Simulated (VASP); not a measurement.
ZnS: energy against strain

ZnS (zinc blende, F-43m, 19.199 Å³/atom and stress up to 0.22 GPa in the relaxed cell, cube axes along x, y and z) under a strain ε along a cube axis (axis z), the other axes held. PBEsol in VASP (plane waves, PAW), 480 eV, 10×10×10 Γ-centred mesh, Gaussian smearing 0.05 eV; ions are relaxed, or left where forces stay under 0.02 eV/Å, within the symmetry of each cell.

Here s stands for strain and y for E less E0.

```csv
strain (%),E less E0 (meV/atom)
-1.50,1.98
-1.00,0.98
-0.50,0.33
0.00,0.00
0.50,-0.01
1.00,0.30
1.50,0.93
3.00,?
```

Problem. Fit y against s with a parabola, and predict the withheld value at s = 3.00.

Solution. Least squares gives y = -0.003 - 0.3464·s + 0.6471·s². Residuals (row less fit): 0.007, -0.011, -0.002, 0.003, 0.004, 0.002, -0.003; standard error 0.007 (degrees of freedom: 4). Twice the quadratic coefficient over the volume, 2 × 0.6471 meV × 10⁴ × 0.1602 / 19.199 Å³, is the elastic constant C11 = 108.0 ± 0.5 GPa (± standard error of the fit, which holds the terms cut off). At the withheld row, y = -0.003 - 0.3464 × 3.0 + 0.6471 × 3.0² = 4.782 meV/atom. The calculation gives 4.66 meV/atom, 0.122 meV/atom below the prediction (2.6 % of the range of y in the table). The row lies outside the fitted rows, so this is an extrapolation. From the scatter of the fitted rows alone, a prediction at this place has a standard error of 0.028 meV/atom, so the miss is 4.4 times that.

A polynomial of degree 3 through the 12 other runs of the series gives 4.66 there, so most of the miss is curvature that the fit leaves out. Rows are the converged runs of the series near zero and its far end; series whose fitted rows scatter by over a few per cent of the range, as at a crossing or softening among them, aren't shown in this form, nor equations of state whose B0' disagrees with the runs' pressures. Most that stay on the fit to the last digits aren't either.
